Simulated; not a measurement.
Levels about the gap of amorphous W₂₄O₇₂ (96 atoms in a cell of 1575 Å³, 5.86 g/cm³; zone centre alone, so wide bands show as single levels with stretches between that a denser mesh fills), at the geometry that PBE relaxed, where it gives 2.1 GPa on a denser mesh. The participation number counts the atoms over which a state spreads; weights are charges in smoothed Voronoi cells. The levels come from a single point, so bond lengths are those of that geometry. Method of the levels: r2SCAN, scalar-relativistic without spin-orbit coupling. Sampling: the zone centre alone; Fermi-Dirac width 0.01 eV; collinear spin, started from moments on atoms (the moments died out). At PBE the levels at the filled edge of the gap are localised (band-tail or defect states).

Preparation: random packing, a CHGNet melt and quench, and a DFT relaxation. O atoms were pushed apart under 1.9 Å during the dynamics, to hinder bonds among them. The hot cell started wider than the set density and was brought back towards it in steps. It is the lowest in DFT energy of 4 quenches. It is a model cell: composition and starting density were chosen by hand, and all elements were melted together. No dispersion term was used. Its density ended at the set value, 5.86 g/cm³. Cooling (nominally 55 K/ps over its main leg) ran many orders faster than in experiment, which tends to leave more defects and strain. Values belong to this one cell and scatter from quench to quench. The volume was held where the preparation left it, at a PBE pressure of 2.1 GPa. Stress components on the final sampling reach 3.0 GPa.

```
E - E(highest filled), eV  filling  spin  participation number       largest on  weight O  weight W
-------------------------  -------  ----  --------------------  ---------------  --------  --------
-0.21                       filled    up                  22.8  O, 2 neighbours      0.97      0.03
-0.20                       filled    dn                  18.2  O, 2 neighbours      0.97      0.03
-0.20                       filled    up                  18.2  O, 2 neighbours      0.97      0.03
-0.11                       filled    dn                  13.7  O, 2 neighbours      0.97      0.03
-0.11                       filled    up                  13.7  O, 2 neighbours      0.97      0.03
0.00                        filled    dn                  13.1  O, 2 neighbours      0.98      0.02
0.00                        filled    up                  13.1  O, 2 neighbours      0.98      0.02
2.73                         empty    dn                  14.6  W, 5 neighbours      0.39      0.61
2.73                         empty    up                  14.6  W, 5 neighbours      0.39      0.61
2.84                         empty    dn                  24.8  W, 6 neighbours      0.41      0.59
2.84                         empty    up                  24.8  W, 6 neighbours      0.41      0.59
2.96                         empty    dn                  16.3  W, 6 neighbours      0.40      0.60
2.96                         empty    up                  16.3  W, 6 neighbours      0.40      0.60
2.98                         empty    up                  31.7  W, 6 neighbours      0.40      0.60
```

Most localised among these is the filled level at +0.00 eV, on a O atom, which has 2 neighbours (W 1.87 Å, W 1.97 Å).
